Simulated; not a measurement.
The parent structure is KTaO₃ in the cubic perovskite structure (space group Pm-3m, No. 221).

```
KTaO3
1.0
    3.98530     0.00000     0.00000
    0.00000     3.98530     0.00000
    0.00000     0.00000     3.98530
K Ta O
1 1 3
Cartesian
  0.00000   0.00000   0.00000
  1.99265   1.99265   1.99265
  1.99265   0.00000   1.99265
  0.00000   1.99265   1.99265
  1.99265   1.99265   0.00000
```

Cartesian axes are those of the cell as printed.

Calculations: PBEsol/PAW, no SOC.

Strains are applied to the cell and any free atomic positions relax; under biaxial strain the out-of-plane vector relaxes too.

One change was made to it. Results:

```csv
quantity,base,after
band gap,2.14 eV,2.03 eV
volume per atom,12.66 Å³,13.04 Å³
smallest direct gap,2.75 eV,2.65 eV
```

Problem. Which change produced these results?
A. biaxial strain +2.40 %, plane normal [001], relaxed out of plane
B. biaxial strain +1.80 %, plane normal [001], relaxed out of plane
C. biaxial strain +3.00 %, plane normal [001], relaxed out of plane
D. biaxial strain +0.60 %, plane normal [001], relaxed out of plane
E. biaxial strain +1.20 %, plane normal [001], relaxed out of plane

Solution. B, biaxial strain +1.80 %, plane normal [001], relaxed out of plane. For comparison, the volume per atom in the other runs: biaxial strain +2.40 %, plane normal [001], relaxed out of plane gives 13.17 Å³; biaxial strain +1.20 %, plane normal [001], relaxed out of plane gives 12.91 Å³; biaxial strain +0.60 %, plane normal [001], relaxed out of plane gives 12.79 Å³; biaxial strain +3.00 %, plane normal [001], relaxed out of plane gives 13.30 Å³.

Spin-orbit coupling, missing from the scalar runs, can matter with Ta. Symmetry held all atoms on their centrosymmetric sites (P4/mmm under strain), so the polar displacements that tensile strain can favour in this perovskite are left out. Whether these cells are dynamically stable was not tested.
